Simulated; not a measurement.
Consider this model of amorphous selenium (Se₅₆).

```xyz
56
Lattice="11.9281 0.0000 0.0000 0.0000 11.9281 0.0000 0.0000 0.0000 11.9281" Properties=species:S:1:pos:R:3 pbc="T T T"
Se     2.8831     0.3700     9.6407
Se    10.7287    11.0636     3.4807
Se     9.2756    10.7311     9.1401
Se     9.6530     5.4419     4.8626
Se    10.7787     4.8626     8.3487
Se     6.7354     5.8631    10.2899
Se     1.0321     7.0392     6.5501
Se     6.7725    10.1360     4.1017
Se     3.1444    10.9629     3.9443
Se    10.5413     9.4666     0.0188
Se     7.2745     1.2076     2.7257
Se     2.3718    10.1029     1.8565
Se    10.4697     8.9924     8.1653
Se     5.9407     5.6781     5.4915
Se     9.4681     3.4774     9.8977
Se     5.5026     8.1927     1.0039
Se     9.0265     6.9620     3.0988
Se     0.2802     7.3645     3.0819
Se     2.2406     1.6455     0.2499
Se     5.3756     2.3364     4.1539
Se     2.6471     7.2468     2.9359
Se     1.0111     0.8914     8.2902
Se    11.8499     0.7597     4.7624
Se     9.4596    11.8999     1.6584
Se     4.4446     5.7927     9.8621
Se     2.9479     4.9587     3.6578
Se     3.9818    10.9949     7.8315
Se    10.9155     7.2478    10.9454
Se     6.0251     1.2471     6.1412
Se     0.4680    10.6377    10.9153
Se    11.5507     3.0162     2.3972
Se     4.2229     4.2898     1.8082
Se     1.2047     7.2946    10.4512
Se     7.2101     2.5926     0.8184
Se     1.1414     4.4969     8.6905
Se     2.7316     3.9472    11.9197
Se     3.4141     7.4348     6.4898
Se     5.9225    10.5126     9.0859
Se    11.7614     1.3952     0.6796
Se     5.5937     1.7589    11.2130
Se     7.3051     9.5069     1.8738
Se     3.9545     7.9066     8.7604
Se     6.7969     0.7899     9.3927
Se     2.2015     1.1729     3.9783
Se     0.8528     9.3834     8.8770
Se     7.6823     4.1493     4.6369
Se     8.2365     8.8262     5.4408
Se     8.3651     1.9511     6.5151
Se     0.0993     8.6424     5.0956
Se     7.5488     4.0917     8.7615
Se     9.4511    11.8382     6.9132
Se    11.3845     4.9193     0.9735
Se     9.0782     5.4830     1.2197
Se     1.7119     2.7977     7.0978
Se     7.0277     7.2607     6.7917
Se     4.1544     9.9738     0.2614
```

Computed with PBE, scalar-relativistic without spin-orbit coupling, PAW (unnamed code default set, large-core Se) (plane waves to 420 eV).

Preparation: random packing, a CHGNet melt and quench, and a DFT relaxation. The hot cell started wider than the set density and was brought back towards it in steps. It is the lowest in DFT energy of 4 quenches. It is a model cell: composition and starting density were chosen by hand, and all elements were melted together. No dispersion term was used. A short ab initio anneal came between quench and relaxation. Its density started from a set value of 4.33 and ended at 4.33 g/cm³. Cooling (nominally 37 K/ps over its main leg) ran many orders faster than in experiment, which tends to leave more defects and strain. Values belong to this one cell and scatter from quench to quench. The volume was held where the preparation left it, at a PBE pressure of 1.4 GPa. Stress components on the final sampling reach 1.8 GPa. Cycles of charging lowered its energy after that relaxation.

Neighbours within Se-Se 2.74 Å count as bonded.

Give the coordination numbers, mean bond lengths and angles.


```json
{
  "Mean coordination of Se": "2.04 (54 with 2, 2 with 3)",
  "Mean Se-Se bond": "2.404 Å (spread 0.078 Å, 57 counted)",
  "Bond angle at Se": "mean 103.2°, spread 11.1°"
}
```

Which atoms depart from the most common coordination of their element?

Se11 has 3 (Se34 2.36 Å, Se20 2.63 Å, Se24 2.73 Å); Se45 has 3 (Se30 2.42 Å, Se13 2.45 Å, Se33 2.64 Å).
